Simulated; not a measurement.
Consider the following.

Host crystal: monolayer 1H MoS2, with a band gap (PBE, scalar-relativistic without spin-orbit coupling).

End structure of CO2 on monolayer 1H MoS2, one in a 3x3 cell, started at the site 'over Mo at depth 1.6 Å':

```
CELL_PARAMETERS angstrom
      9.55396     0.00000     0.00000
     -4.77698     8.27397     0.00000
      0.00000     0.00000    22.50000
ATOMIC_POSITIONS crystal
  Mo 0.11079 0.22202 0.50013
  Mo 0.11070 0.55549 0.50006
  Mo 0.11085 0.88884 0.50012
  Mo 0.44416 0.22217 0.50019
  Mo 0.44444 0.55556 0.50000
  Mo 0.44422 0.88879 0.50012
  Mo 0.77761 0.22216 0.50020
  Mo 0.77743 0.55536 0.50012
  Mo 0.77753 0.88878 0.50011
  S  0.22183 0.11092 0.56939
  S  0.22219 0.44474 0.56904
  S  0.22190 0.77765 0.56932
  S  0.55531 0.11103 0.56939
  S  0.55530 0.44441 0.56938
  S  0.55536 0.77763 0.56931
  S  0.88865 0.11085 0.56940
  S  0.88865 0.44439 0.56939
  S  0.88861 0.77767 0.56934
  S  0.22203 0.11108 0.43091
  S  0.22194 0.44431 0.43086
  S  0.22200 0.77777 0.43088
  S  0.55536 0.11110 0.43097
  S  0.55531 0.44422 0.43085
  S  0.55538 0.77779 0.43085
  S  0.88862 0.11104 0.43091
  S  0.88849 0.44422 0.43089
  S  0.88860 0.77763 0.43090
  C  0.15708 0.31398 0.70951
  O  0.27975 0.31426 0.70962
  O  0.03437 0.31362 0.70961
```

Model: 30-atom slab, 2x2x1 mesh, Fermi-Dirac 0.01 eV, dipole correction, 1 atoms held, the rest relaxed; no symmetry held; no spin, no spin-orbit, no U. At the end no host atom lies within bonding distance. In D3-corrected PBE it is, or lies within 0.03 eV of, the lowest of the starts that converged.

A negative adsorption energy means that the adsorbate is more stable on the surface than in its reference.

Question: What is the computed change of the step from the bottom to the top vacuum level, against the clean slab (unnamed code with PBE with D3(BJ) dispersion)?

Answer: -0.009 eV

Question: What adsorption energy against CO2(g) does PBE with D3(BJ) dispersion give?

Answer: -0.18 eV
